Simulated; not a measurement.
Symmetric slabs, relaxed from ideal cuts in 1x1 cells, of elemental solids: work function (eV) by functional, in the program (plane waves, PAW). All structures are PBE's; the other columns are single points with references at the same level. No spin-orbit coupling, Hubbard U or dispersion.

```tsv
system	PBE	LDA	PBEsol	RPBE	r2SCAN
fcc La (321), ideal cut with outer spacing 0.71 Å	2.94	3.14	2.99	2.81	2.94
fcc Ag (332), ideal cut with outer spacing 0.44 Å	4.35	4.77	4.47	4.16	4.30
hcp Zr (20-23), ideal cut with outer spacing 0.18 Å	3.60	3.83	3.67	3.46	3.58
fcc Ir (322), ideal cut with outer spacing 0.47 Å	5.35	5.71	5.47	5.19	5.38
hcp Os (21-33), ideal cut with outer spacing 0.13 Å	5.01	5.34	5.12	4.86	5.05
hcp Ti (33-62), ideal cut with outer spacing 0.48 Å	3.41	3.65	3.47	3.28	3.39
bcc Ta (331), ideal cut with outer spacing 0.38 Å	4.28	4.53	4.37	4.15	4.32
fcc Rh (321), ideal cut with outer spacing 0.51 Å	4.66	5.04	4.77	4.48	4.62
bcc Na (322), ideal cut with outer spacing 0.51 Å	2.67	2.78	2.68	2.60	2.67
hcp Y (30-32), ideal cut with outer spacing 0.99 Å	3.17	3.34	3.22	3.07	3.23
hcp Y (31-40), ideal cut with outer spacing 0.59 Å	3.08	3.25	3.13	2.99	3.13
fcc Ni, ferromagnetic (311), ideal cut with outer spacing 1.06 Å	4.69	5.06	4.80	4.51	–
```

The rows are a random draw from the class, without slabs that broke up, higher cuts of a face and adsorbates that left their site. Mean shift from PBE over these rows: LDA 0.27 eV (from 0.12 to 0.42, 12 rows); PBEsol 0.08 eV (from 0.01 to 0.12, 12 rows); RPBE -0.14 eV (from -0.20 to -0.07, 12 rows); r2SCAN 0.01 eV (from -0.05 to 0.05, 11 rows).

The program is an electronic-structure code.
